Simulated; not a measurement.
Surface energy of the (11-20) surface of wurtzite CdS in its 1x1 cell (cut with top plane 2 Cd + 2 S, bottom plane 2 Cd + 2 S), outermost plane spacing 2.10 Å in the ideal cut, worked from total energies, which count from the potentials' own zero.

Computed with PBE (plane waves to 420 eV, PAW).

Model: 28-atom slab, Cd14S14, 12.6 Å thick at the start, 4x4x1 mesh, Fermi-Dirac 0.025 eV, dipole correction, all atoms relaxed; start symmetry kept, larger cells not searched; no spin, no spin-orbit, no U.

```tsv
quantity	value
slab, Cd14S14	-128207.6441 eV
bulk cell, Cd2S2, on the slab's in-plane mesh	-18315.6619 eV
area of one face	49.635 Å²
```

Question: What surface energy follows, as the mean over the slab's two faces?

Answer: the slab holds N = 7 bulk cells, so E(slab) − N·E(bulk) = 1.989 eV. Divided by 2A = 99.27 Å² this is 20.0 meV/Å², and with 1 eV/Å² = 16.02 J/m², γ = 0.32 J/m².
